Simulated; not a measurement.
Consider Sb2Te3 in the Bi2Te3 type structure (space group R-3m, No. 166).

```yaml
crystal:
  lattice:
    - [2.14297, 1.23725, 10.31013]
    - [-2.14297, 1.23725, 10.31013]
    - [0.00000, -2.47449, 10.31013]
  atoms:
    - { symbol: Sb, position: [0.39725, 0.39725, 0.39725] }
    - { symbol: Sb, position: [0.60275, 0.60275, 0.60275] }
    - { symbol: Te, position: [0.00000, 0.00000, 0.00000] }
    - { symbol: Te, position: [0.21455, 0.21455, 0.21455] }
    - { symbol: Te, position: [0.78545, 0.78545, 0.78545] }
```

The other end (x = 1) is Bi2Te3 (space group R-3m, No. 166): 35.00 Å³/atom, gap 0.68 eV.

All numbers come from r2SCAN+rVV10 (PAW; 500 eV plane waves; no spin-orbit coupling).

For the base:

| Quantity | Value |
|---|---|
| Shortest interatomic distance | 3.001 Å |
| Valence-band top at Γ | 0.00, -1.36, -1.36 eV |
| Band gap | 0.27 eV |

One thing is altered: a fraction x = 0.25 of the Sb sites is given to Bi, ordered in a cell of 10 atoms (starting symmetry Pm) and fully relaxed.

Tabulated Pauling electronegativity and covalent radius: Sb 2.05, 1.39 Å; Bi 2.02, 1.48 Å.

Starting cell:

```xyz
10
Lattice="-2.1548 3.7323 0.0000 -6.4645 -3.7323 0.0000 2.1548 1.2441 10.3672" Properties=species:S:1:pos:R:3 pbc="T T T"
Sb    -2.1548    -1.2441     1.9880
Sb    -6.4645    -1.2441     1.9880
Bi    -2.1548    -1.2441     8.3793
Sb     0.0000     2.4882     8.3793
Te     0.0000     0.0000     0.0000
Te    -4.3097     0.0000     0.0000
Te    -2.1548     3.7323     6.6727
Te    -4.3097     0.0000     6.6727
Te    -6.4645     1.2441     3.6945
Te    -2.1548     1.2441     3.6945
```

Task: Predict the new shortest interatomic distance, valence-band top at Γ and band gap.

Result: The shortest interatomic distance shrinks by 0.0571 Å to 2.943 Å; the valence-band top at Γ (three highest levels, from the VBM) goes from 0.00, -1.36, -1.36 eV to 0.00, -1.22, -1.23 eV; the band gap goes up by 0.094 eV (0.27 eV → 0.37 eV).

The 10-atom cell folds further k-points of the 5-atom cell onto Γ, so the lower levels listed there need not be the same states, and their shift is not purely an effect of Bi. These are small ordered cells, not random alloys; other orderings at the same x differ. Spin-orbit coupling, missing from the scalar runs, can matter with Bi, Sb and Te. Whether these cells are dynamically stable was not tested. A zero or small gap of Sb2Te3 can be the functional's error rather than a property of the material.
